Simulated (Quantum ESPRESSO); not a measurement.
Quantum ESPRESSO run on SrGe₃Pd (I4mm, 5 atoms in the cell): self-consistent single point

Level of theory: PBEsol, PseudoDojo standard norm-conserving (PBESOL) pseudopotentials (plane waves; Quantum ESPRESSO).

Input as run:

```fortran
&control
   calculation = 'scf',
   prefix = 'scf',
   outdir = './work',
   pseudo_dir = './',
   tprnfor = .true.,
   tstress = .true.,
/
&system
   ibrav = 7,
   celldm(1) = 8.468977703,
   celldm(3) = 2.29596861828,
   nat = 5,
   ntyp = 3,
   ecutwfc = 85,
   occupations = 'smearing',
   smearing = 'gauss',
   degauss = 0.0073499,
/
&electrons
   conv_thr = 1.0d-9,
   mixing_beta = 0.3,
/
ATOMIC_SPECIES
Sr    87.6200  Sr.upf
Ge    72.6300  Ge.upf
Pd   106.4200  Pd.upf
ATOMIC_POSITIONS angstrom
Sr    0.000000000    0.000000000   10.275081678
Ge    0.000000000    0.000000000    4.112749123
Ge   -2.240795000    0.000000000    2.604809708
Ge    0.000000000    2.240795000    2.604809708
Pd    0.000000000    0.000000000    6.617235329
K_POINTS automatic
6 6 6  0 0 0
```

The program printed (abridged):

```
     G-vector sticks info
     --------------------
     sticks:   dense  smooth     PW     G-vecs:    dense   smooth      PW
     Sum        2435    2435    735                73941    73941   12339

     bravais-lattice index     =            7
     lattice parameter (alat)  =       8.4690  a.u.
     unit-cell volume          =     697.3149 (a.u.)^3
     number of atoms/cell      =            5
     number of atomic types    =            3
     number of electrons       =        70.00
     number of Kohn-Sham states=           42
     kinetic-energy cutoff     =      85.0000  Ry
     charge density cutoff     =     340.0000  Ry
     scf convergence threshold =      1.0E-09
     mixing beta               =       0.3000
     number of iterations used =            8  plain     mixing
     Exchange-correlation= PBESOL
                           (   1   4  10   8   0   0   0)

     crystal axes: (cart. coord. in units of alat)
               a(1) = (   0.500000  -0.500000   1.147984 )
               a(2) = (   0.500000   0.500000   1.147984 )
               a(3) = (  -0.500000  -0.500000   1.147984 )

     reciprocal axes: (cart. coord. in units 2 pi/alat)
               b(1) = (  1.000000 -1.000000  0.000000 )
               b(2) = (  0.000000  1.000000  0.435546 )
               b(3) = ( -1.000000  0.000000  0.435546 )

     ./Sr.upf
     Pseudo is Norm-conserving + core correction, Zval = 10.0
     Using radial grid of 1834 points,  6 beta functions with:

     ./Ge.upf
     Pseudo is Norm-conserving + core correction, Zval = 14.0
     Using radial grid of 1560 points,  6 beta functions with:

     ./Pd.upf
     Pseudo is Norm-conserving + core correction, Zval = 18.0
     Using radial grid of 1238 points,  6 beta functions with:

     atomic species   valence    mass     pseudopotential
     Sr               10.00    87.62000     Sr( 1.00)
     Ge               14.00    72.63000     Ge( 1.00)
     Pd               18.00   106.42000     Pd( 1.00)

      8 Sym. Ops. (no inversion) found

   Cartesian axes

     site n.     atom                  positions (alat units)
         1        Sr     tau(   1) = (   0.0000000   0.0000000   2.2927313  )
         2        Ge     tau(   2) = (   0.0000000   0.0000000   0.9176987  )
         3        Ge     tau(   3) = (  -0.5000000   0.0000000   0.5812245  )
         4        Ge     tau(   4) = (   0.0000000   0.5000000   0.5812245  )
         5        Pd     tau(   5) = (   0.0000000   0.0000000   1.4765374  )

     number of k points=    30  Gaussian smearing, width (Ry)=  0.0073
                       cart. coord. in units 2pi/alat
        k(    1) = (   0.0000000   0.0000000   0.0000000), wk =   0.0092593
        k(    2) = (  -0.1666667   0.0000000   0.0725910), wk =   0.0740741
        k(    3) = (  -0.3333333   0.0000000   0.1451820), wk =   0.0740741
   [... 27 lines left out ...]

     Dense  grid:    73941 G-vectors     FFT dimensions: (  72,  72,  72)

     Initial potential from superposition of free atoms

     starting charge      69.9898, renormalised to      70.0000

     Self-consistent Calculation

     iteration #  1     ecut=    85.00 Ry     beta= 0.30
     Davidson diagonalization with overlap
     ethr =  1.00E-02,  avg # of iterations =  6.2

     total energy              =    -872.45201291 Ry
     estimated scf accuracy    <       3.00309543 Ry

     iteration #  2     ecut=    85.00 Ry     beta= 0.30
     Davidson diagonalization with overlap
     ethr =  4.29E-03,  avg # of iterations =  2.4

     total energy              =    -873.47972908 Ry
     estimated scf accuracy    <       1.61393342 Ry

     iteration #  3     ecut=    85.00 Ry     beta= 0.30
     Davidson diagonalization with overlap
     ethr =  2.31E-03,  avg # of iterations =  2.0

     total energy              =    -873.49448426 Ry
     estimated scf accuracy    <       0.21983641 Ry

   [... 8 blocks of this kind left out ...]

     iteration # 12     ecut=    85.00 Ry     beta= 0.30
     Davidson diagonalization with overlap
     ethr =  2.13E-10,  avg # of iterations =  3.2

     total energy              =    -873.55599492 Ry
     estimated scf accuracy    <       0.00000008 Ry

     iteration # 13     ecut=    85.00 Ry     beta= 0.30
     Davidson diagonalization with overlap
     ethr =  1.17E-10,  avg # of iterations =  2.0

     End of self-consistent calculation

          k = 0.0000 0.0000 0.0000 (  9245 PWs)   bands (ev):

   -72.6510 -38.4255 -38.4255 -38.4140 -22.8869 -12.3173 -12.3146 -12.2843
   -12.2842 -12.2842 -12.2239 -12.2204 -12.2104 -12.2104 -12.2027 -12.1585
   -12.1339 -12.1184 -12.1063 -12.1063  -5.0245  -4.9193  -4.9193   0.5341
     5.3014   5.3542   7.5722   7.5722   8.8913   8.9688   9.2740   9.2893
    10.3823  10.3823  12.9028  12.9028  13.1588  13.1804  16.4676  16.4929
    16.4929  16.8787

          k =-0.1667 0.0000 0.0726 (  9255 PWs)   bands (ev):

   -72.6510 -38.4256 -38.4255 -38.4139 -22.8861 -12.3151 -12.3113 -12.2873
   -12.2838 -12.2821 -12.2267 -12.2211 -12.2127 -12.2125 -12.2003 -12.1575
   -12.1338 -12.1214 -12.1056 -12.1051  -5.0244  -4.9490  -4.9168   0.7629
     4.7823   5.3806   7.5701   7.6584   8.7144   8.8825   9.3302   9.6594
    10.4647  10.7580  11.5980  12.5951  13.5263  14.2400  15.4258  15.9099
    17.1456  17.2296

   [... 28 blocks of this kind left out ...]

     the Fermi energy is    12.4099 ev

!    total energy              =    -873.55599493 Ry
     estimated scf accuracy    <          9.1E-10 Ry
     smearing contrib. (-TS)   =      -0.00099928 Ry
     internal energy E=F+TS    =    -873.55499565 Ry

     The total energy is F=E-TS. E is the sum of the following terms:
     one-electron contribution =    -407.83454243 Ry
     hartree contribution      =     247.98559338 Ry
     xc contribution           =    -187.29826448 Ry
     ewald contribution        =    -526.40778212 Ry

     convergence has been achieved in  13 iterations

     Forces acting on atoms (cartesian axes, Ry/au):

     atom    1 type  1   force =     0.00000000    0.00000000    0.00210399
     atom    2 type  2   force =     0.00000000    0.00000000    0.00809779
     atom    3 type  2   force =    -0.00000000    0.00000000   -0.00538895
     atom    4 type  2   force =     0.00000000    0.00000000   -0.00538895
     atom    5 type  3   force =     0.00000000    0.00000000    0.00057612

     Total force =     0.011332     Total SCF correction =     0.000089

          total   stress  (Ry/bohr**3)                   (kbar)     P=      -17.56
  -0.00012270   0.00000000   0.00000000          -18.05        0.00        0.00
   0.00000000  -0.00012270  -0.00000000            0.00      -18.05       -0.00
   0.00000000  -0.00000000  -0.00011275            0.00       -0.00      -16.59

   JOB DONE.
```

The run converged in 13 iterations.

The starting cell comes from a database of computed structures (which also holds hypothetical and non-ambient phases and stackings), without a prior relaxation at this level. Spin polarisation is off.

Cost on one core of a shared machine: roughly 8 min.
